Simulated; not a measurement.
We look at the formation energy of Ta2SiN (P6₃/mmc) from the elements. Reaction: Si (diamond) + 2 Ta (bcc) + 1/2 N2 (gas) → Ta2SiN (P6₃/mmc). Negative: the products are lower in energy. The value is per atom of the solid.

Ta2SiN (P6₃/mmc), 8 atoms in the cell; this is a structure built by hand that this text hasn't matched to a measured one, k-point mesh 18×18×4 on the run's own vectors.
```yaml
crystal:
  lattice:
    - [3.22969, 0.00000, 0.00000]
    - [-1.61484, 2.79699, 0.00000]
    - [0.00000, 0.00000, 12.12371]
  atoms:
    - { symbol: Si, position: [0.33333, 0.66667, 0.75000] }
    - { symbol: Si, position: [0.66667, 0.33333, 0.25000] }
    - { symbol: Ta, position: [0.33333, 0.66667, 0.09548] }
    - { symbol: Ta, position: [0.66667, 0.33333, 0.59548] }
    - { symbol: Ta, position: [0.66667, 0.33333, 0.90452] }
    - { symbol: Ta, position: [0.33333, 0.66667, 0.40452] }
    - { symbol: N, position: [0.00000, 0.00000, 0.00000] }
    - { symbol: N, position: [0.00000, 0.00000, 0.50000] }
```

Si (diamond, Fd-3m), 2 atoms in the cell, k-point mesh 10×10×10 on the run's own vectors. Conventional cell: a = b = c = 5.4700 Å, α = β = γ = 90.00°.

Ta (bcc, Im-3m), 1 atom in the cell, k-point mesh 26×26×26 on the run's own vectors. Conventional cell: a = b = c = 3.3204 Å, α = β = γ = 90.00°.

An isolated N2 molecule (singlet) in a box of 11 × 11 × 13 Å.

Plane-wave PAW calculations with the program, its default PAW set, cutoff 420 eV. The structures are at rest with PBE. Neutral cells; Fermi-Dirac smearing of at most 0.10 eV in the solids, energies taken to zero width. A dispersion term (D3(BJ), or D4 for r2SCAN) was computed beside these levels and is taken off wherever the name lacks it. Nuclei at rest; no vibrational terms. No structure search was made; lower ones may exist. The runs are scalar-relativistic, without spin-orbit coupling.

What is the computed value (PBE)?

-0.57 eV/atom, for Si (diamond) + 2 Ta (bcc) + 1/2 N2 (gas) → Ta2SiN (P6₃/mmc).
